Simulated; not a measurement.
Structure of molten Al₂₈O₄₄Si (periodic cell): The frame is taken from the liquid, at a set temperature of 3000 K (mean kinetic temperature of the stretch 3089 K), run with the CHGNet potential and a short-range wall. O atoms were pushed apart under 1.9 Å during the dynamics, to hinder bonds among them. The volume is set by the preparation, not predicted. It is a model cell: composition and starting density were chosen by hand, and all elements were melted together. The stretch lasted under a few ps.

```yaml
crystal:
  lattice:
    - [9.31406, 0.00000, 0.00000]
    - [0.00000, 9.31406, 0.00000]
    - [0.00000, 0.00000, 9.31406]
  atoms:
    - { symbol: Al, position: [0.73781, 0.89236, 0.04929] }
    - { symbol: Al, position: [0.99587, 0.85148, 0.30148] }
    - { symbol: Al, position: [0.31539, 0.70295, 0.99828] }
    - { symbol: Al, position: [0.20225, 0.09979, 0.34383] }
    - { symbol: Al, position: [0.65667, 0.17842, 0.62121] }
    - { symbol: Al, position: [0.49759, 0.96030, 0.85033] }
    - { symbol: Al, position: [0.58148, 0.35750, 0.10792] }
    - { symbol: Al, position: [0.26979, 0.56898, 0.27120] }
    - { symbol: Al, position: [0.55865, 0.76851, 0.55844] }
    - { symbol: Al, position: [0.75843, 0.91438, 0.39687] }
    - { symbol: Al, position: [0.02938, 0.35582, 0.77492] }
    - { symbol: Al, position: [0.75461, 0.58272, 0.54841] }
    - { symbol: Al, position: [0.14807, 0.96144, 0.00456] }
    - { symbol: Al, position: [0.99283, 0.08371, 0.53308] }
    - { symbol: Al, position: [0.42897, 0.84980, 0.29361] }
    - { symbol: Al, position: [0.91034, 0.40280, 0.40906] }
    - { symbol: Al, position: [0.75009, 0.58787, 0.91506] }
    - { symbol: Al, position: [0.06875, 0.43362, 0.08052] }
    - { symbol: Al, position: [0.29505, 0.89411, 0.65757] }
    - { symbol: Al, position: [0.42647, 0.37575, 0.40182] }
    - { symbol: Al, position: [0.11751, 0.64631, 0.54877] }
    - { symbol: Al, position: [0.75781, 0.30839, 0.83213] }
    - { symbol: Al, position: [0.27041, 0.19886, 0.59188] }
    - { symbol: Al, position: [0.92309, 0.92088, 0.79748] }
    - { symbol: Al, position: [0.62547, 0.60364, 0.29500] }
    - { symbol: Al, position: [0.54298, 0.11119, 0.28908] }
    - { symbol: Al, position: [0.35887, 0.55013, 0.64768] }
    - { symbol: Al, position: [0.05051, 0.67433, 0.86415] }
    - { symbol: O, position: [0.36508, 0.06419, 0.72749] }
    - { symbol: O, position: [0.94588, 0.52738, 0.98776] }
    - { symbol: O, position: [0.28404, 0.27063, 0.35886] }
    - { symbol: O, position: [0.62957, 0.57896, 0.09016] }
    - { symbol: O, position: [0.16923, 0.20127, 0.07533] }
    - { symbol: O, position: [0.37628, 0.81146, 0.48242] }
    - { symbol: O, position: [0.39860, 0.64146, 0.82289] }
    - { symbol: O, position: [0.37230, 0.01050, 0.28296] }
    - { symbol: O, position: [0.97835, 0.36327, 0.24329] }
    - { symbol: O, position: [0.92211, 0.95555, 0.98396] }
    - { symbol: O, position: [0.24674, 0.51668, 0.09454] }
    - { symbol: O, position: [0.27947, 0.52174, 0.46431] }
    - { symbol: O, position: [0.45540, 0.50633, 0.26393] }
    - { symbol: O, position: [0.62107, 0.27814, 0.29113] }
    - { symbol: O, position: [0.11494, 0.69743, 0.32671] }
    - { symbol: O, position: [0.22840, 0.33526, 0.83665] }
    - { symbol: O, position: [0.84591, 0.80092, 0.22355] }
    - { symbol: O, position: [0.61169, 0.41897, 0.91553] }
    - { symbol: O, position: [0.95251, 0.54875, 0.52782] }
    - { symbol: O, position: [0.66060, 0.15270, 0.80298] }
    - { symbol: O, position: [0.42639, 0.22657, 0.07110] }
    - { symbol: O, position: [0.77374, 0.50863, 0.35290] }
    - { symbol: O, position: [0.11587, 0.95378, 0.20420] }
    - { symbol: O, position: [0.17837, 0.79077, 0.96087] }
    - { symbol: O, position: [0.69808, 0.02236, 0.20694] }
    - { symbol: O, position: [0.94389, 0.97193, 0.41667] }
    - { symbol: O, position: [0.58797, 0.77573, 0.36503] }
    - { symbol: O, position: [0.88618, 0.98225, 0.65625] }
    - { symbol: O, position: [0.33505, 0.75506, 0.17716] }
    - { symbol: O, position: [0.43760, 0.31575, 0.59249] }
    - { symbol: O, position: [0.51527, 0.84048, 0.72150] }
    - { symbol: O, position: [0.11318, 0.83825, 0.66184] }
    - { symbol: O, position: [0.87250, 0.73713, 0.82985] }
    - { symbol: O, position: [0.61656, 0.02896, 0.48726] }
    - { symbol: O, position: [0.60557, 0.85284, 0.94305] }
    - { symbol: O, position: [0.15036, 0.52577, 0.77013] }
    - { symbol: O, position: [0.82183, 0.21924, 0.55825] }
    - { symbol: O, position: [0.56742, 0.55487, 0.48462] }
    - { symbol: O, position: [0.91652, 0.20015, 0.84980] }
    - { symbol: O, position: [0.06825, 0.26872, 0.59776] }
    - { symbol: O, position: [0.18711, 0.04364, 0.51066] }
    - { symbol: O, position: [0.75838, 0.79350, 0.54955] }
    - { symbol: O, position: [0.76749, 0.45926, 0.72954] }
    - { symbol: O, position: [0.35206, 0.02637, 0.95522] }
    - { symbol: Si, position: [0.29570, 0.22230, 0.94584] }
```

Level of theory: PBE, scalar-relativistic without spin-orbit coupling (plane waves to 420 eV, PAW). Sampling: the zone centre alone; Fermi-Dirac width 0.1 eV; no spin polarisation.

**Question.** What static pressure (without the ions' kinetic part) does the frame have on this sampling and cutoff?

**Answer.** 4.24 GPa

**Question.** Give the DFT forces beside those of the CHGNet potential, and the mean absolute difference of the components.

**Answer.** 
| atom | Fx | Fy | Fz | Fx CHGNet | Fy CHGNet | Fz CHGNet |
|---|---|---|---|---|---|---|
| Al1 | 4.53 | 2.19 | 5.91 | 4.26 | 2.08 | 5.03 |
| Al2 | 4.88 | -3.60 | -3.61 | 4.85 | -3.75 | -3.29 |
| Al3 | 7.10 | -6.54 | 1.23 | 6.71 | -6.16 | 1.14 |
| Al4 | 2.11 | -0.89 | -8.78 | 1.79 | -0.38 | -8.33 |
| Al5 | -1.40 | -3.00 | -2.77 | -1.24 | -2.82 | -2.16 |
| Al6 | -0.03 | 4.24 | -0.35 | -0.43 | 3.82 | -0.08 |
| Al7 | -2.28 | 1.75 | -1.00 | -2.28 | 1.22 | -0.50 |
| Al8 | -0.39 | 3.54 | 0.21 | -0.04 | 3.18 | 0.28 |
| Al9 | -0.15 | 2.12 | -1.28 | -0.17 | 1.59 | -0.87 |
| Al10 | -2.25 | 0.44 | -1.41 | -1.76 | 0.45 | -0.96 |
| Al11 | 1.18 | -2.20 | -1.28 | 1.06 | -2.36 | -1.08 |
| Al12 | 2.41 | -0.53 | 0.23 | 1.77 | -0.35 | 0.22 |
| Al13 | -0.94 | 5.16 | 5.39 | -0.99 | 5.15 | 4.56 |
| Al14 | -2.41 | 4.64 | 7.36 | -1.77 | 4.32 | 6.69 |
| Al15 | 0.30 | -3.27 | 2.42 | 0.39 | -3.00 | 2.17 |
| Al16 | 0.52 | -1.78 | -0.26 | 0.58 | -1.89 | -0.24 |
| Al17 | -1.30 | -1.68 | 1.29 | -1.09 | -1.17 | 0.85 |
| Al18 | 1.05 | -3.84 | 4.04 | 1.55 | -3.71 | 4.29 |
| Al19 | 2.33 | 0.48 | -2.53 | 1.91 | 0.67 | -2.18 |
| Al20 | 2.64 | 0.93 | 0.91 | 2.29 | 1.14 | 0.34 |
| Al21 | -1.78 | 0.39 | -2.72 | -0.94 | 0.37 | -2.36 |
| Al22 | -1.20 | -1.87 | 2.00 | -1.07 | -2.08 | 1.88 |
| Al23 | 1.02 | 1.70 | 2.05 | 0.66 | 1.35 | 1.74 |
| Al24 | 0.12 | -2.82 | 7.33 | 0.80 | -2.10 | 6.64 |
| Al25 | 0.05 | -0.86 | -3.11 | -0.06 | -1.13 | -2.30 |
| Al26 | 1.42 | -1.59 | -0.21 | 0.86 | -1.81 | -0.24 |
| Al27 | 1.43 | -1.74 | 2.30 | 0.90 | -1.38 | 2.16 |
| Al28 | -0.27 | -2.05 | -0.09 | -0.10 | -1.41 | -0.01 |
| O29 | -1.83 | 0.82 | -4.21 | -1.73 | 0.75 | -3.42 |
| O30 | -0.42 | 1.39 | -2.66 | -1.08 | 1.67 | -2.73 |
| O31 | -1.16 | -1.96 | 0.90 | -0.96 | -2.00 | 1.18 |
| O32 | 2.09 | 1.52 | 1.59 | 2.15 | 0.77 | 0.86 |
| O33 | -1.17 | 0.15 | -2.29 | -1.55 | 0.00 | -1.90 |
| O34 | -1.89 | -0.39 | 3.11 | -1.71 | -0.38 | 3.04 |
| O35 | -1.54 | -1.02 | -0.59 | -1.41 | -0.35 | -0.37 |
| O36 | 0.74 | 5.68 | 0.18 | 0.82 | 5.77 | 0.40 |
| O37 | 2.08 | 0.12 | -0.88 | 2.04 | 0.30 | -1.18 |
| O38 | 1.23 | -0.29 | -0.98 | 0.77 | -0.63 | -1.15 |
| O39 | -2.73 | -0.11 | -1.98 | -2.75 | -0.12 | -2.23 |
| O40 | -1.11 | 1.11 | 3.19 | -1.23 | 1.11 | 2.84 |
| O41 | -0.67 | -1.22 | -0.15 | -0.43 | -1.20 | -0.29 |
| O42 | -2.17 | 1.62 | -0.43 | -2.12 | 1.79 | -0.49 |
| O43 | -0.03 | -1.04 | 2.86 | 0.02 | -1.29 | 2.74 |
| O44 | 0.98 | -3.15 | -0.55 | 1.36 | -3.38 | -0.78 |
| O45 | -3.33 | -0.57 | -1.06 | -3.73 | -0.78 | -1.20 |
| O46 | 2.08 | -2.58 | 1.14 | 1.98 | -1.76 | 1.35 |
| O47 | 1.23 | 0.36 | 1.47 | 1.02 | 0.28 | 1.48 |
| O48 | -2.60 | -1.58 | -0.28 | -2.99 | -1.67 | -0.45 |
| O49 | 3.11 | 3.38 | -0.40 | 3.82 | 3.81 | 0.10 |
| O50 | -0.98 | 1.17 | 0.98 | -1.09 | 1.36 | 0.93 |
| O51 | 1.19 | 2.26 | -0.31 | 1.05 | 2.29 | -0.51 |
| O52 | -6.43 | 0.22 | -3.62 | -6.50 | -0.15 | -3.67 |
| O53 | -1.70 | -1.24 | -0.43 | -1.47 | -1.40 | -0.30 |
| O54 | -2.48 | -0.90 | -3.08 | -2.53 | -0.42 | -2.67 |
| O55 | 0.94 | 1.52 | -3.55 | 0.96 | 1.46 | -3.28 |
| O56 | -0.96 | 4.98 | -6.82 | -1.05 | 4.44 | -5.70 |
| O57 | 0.80 | -1.81 | -1.49 | 1.07 | -1.87 | -1.57 |
| O58 | -0.25 | 0.25 | -0.34 | -0.40 | 0.28 | -0.09 |
| O59 | -1.63 | -0.66 | -3.60 | -1.52 | -0.75 | -3.50 |
| O60 | 0.51 | -3.42 | 1.19 | 0.41 | -3.32 | 0.95 |
| O61 | -0.22 | -1.59 | 0.33 | 0.08 | -1.76 | 0.57 |
| O62 | -0.73 | 1.61 | -0.85 | -1.06 | 1.34 | -0.84 |
| O63 | 0.56 | -1.23 | 2.03 | 0.77 | -1.06 | 2.08 |
| O64 | -2.87 | 4.59 | -2.79 | -2.98 | 4.23 | -2.77 |
| O65 | 1.17 | 2.65 | -2.76 | 1.50 | 2.59 | -2.89 |
| O66 | -0.85 | 0.90 | 5.47 | -0.53 | 0.81 | 4.81 |
| O67 | 1.73 | 4.85 | 0.12 | 2.12 | 4.75 | 0.22 |
| O68 | 2.72 | -0.52 | 0.04 | 2.54 | -0.20 | -0.19 |
| O69 | -0.22 | -0.30 | 2.09 | -0.01 | -0.34 | 2.78 |
| O70 | -1.07 | -4.37 | 0.75 | -1.09 | -4.17 | 0.30 |
| O71 | 1.61 | 3.83 | -2.13 | 1.54 | 3.64 | -1.98 |
| O72 | -3.55 | -1.48 | 1.81 | -3.55 | -0.92 | 0.73 |
| Si73 | 1.17 | -2.87 | 5.73 | 1.01 | -3.37 | 5.45 |
(forces in eV/Å)
Mean absolute difference 0.267 eV/Å against an r.m.s. DFT component of 2.51 eV/Å.
